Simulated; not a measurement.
Consider the energy difference between two phases of BaTiO3: rhombohedral A with its lattice relaxed, and tetragonal B in a held lattice, so that any strain left in B counts in the value. The value is E(A) − E(B), in meV per atom.

A: BaTiO3 (R3m), 5 atoms in the cell; spin state with r2SCAN: run without spin, k-point mesh 8×8×8 on the run's own vectors.
```xyz
5
Lattice="2.8399 1.6396 2.3316 -2.8399 1.6396 2.3316 0.0000 -3.2793 2.3316" Properties=species:S:1:pos:R:3 pbc="T T T"
Ba     0.0000     0.0000     6.9860
Ti     0.0000     0.0000     3.3944
O      0.0000     1.6082     2.4364
O      1.3927    -0.8041     2.4364
O     -1.3927    -0.8041     2.4364
```

B: BaTiO3 (P4mm), 5 atoms in the cell, strained: lattice held at the given values; spin state with r2SCAN: run without spin, k-point mesh 8×8×7 on the run's own vectors.
```
BaTiO3
1.0
    3.99038     0.00000     0.00000
    0.00000     3.99038     0.00000
    0.00000     0.00000     4.10266
Ba Ti O
1 1 3
Direct
  0.50000   0.50000   0.58466
  0.00000   0.00000   0.10252
  0.00000   0.50000   0.06324
  0.50000   0.00000   0.06324
  0.00000   0.00000   0.54633
```

Computed with an electronic-structure code (plane waves, PAW), the program's default PAW set, cutoff 420 eV, 500 eV for r2SCAN. The structures are at rest with r2SCAN, within the held lattices; other levels are single points on them. HSE06 runs on coarser k-point meshes, mended by the r2SCAN difference between the two meshes. Neutral cells; Fermi-Dirac smearing of at most 0.05 eV in the solids, energies taken to zero width. The lattices are those relaxed with r2SCAN or held as stated, so at other levels the solids can be strained, which adds to the spread. A dispersion term (D3(BJ), or D4 for r2SCAN) was computed beside these levels and is taken off wherever the name lacks it. Nuclei at rest; no vibrational terms. The structures are the rest points that the relaxations reached, not proven lowest. The runs are scalar-relativistic, without spin-orbit coupling.

Problem. What is the computed value (r2SCAN)?

Solution. -3 meV/atom for A less B, so BaTiO3 (R3m) (A) lies lower.

Problem. How does the value move with the functional?

Solution. 
```json
[
 {"Functional": "HSE06", "value (meV/atom)": "-4", "less r2SCAN": "-1"}
]
```

The levels span only 1 meV/atom, too little to tell them apart.

The program is an electronic-structure code.
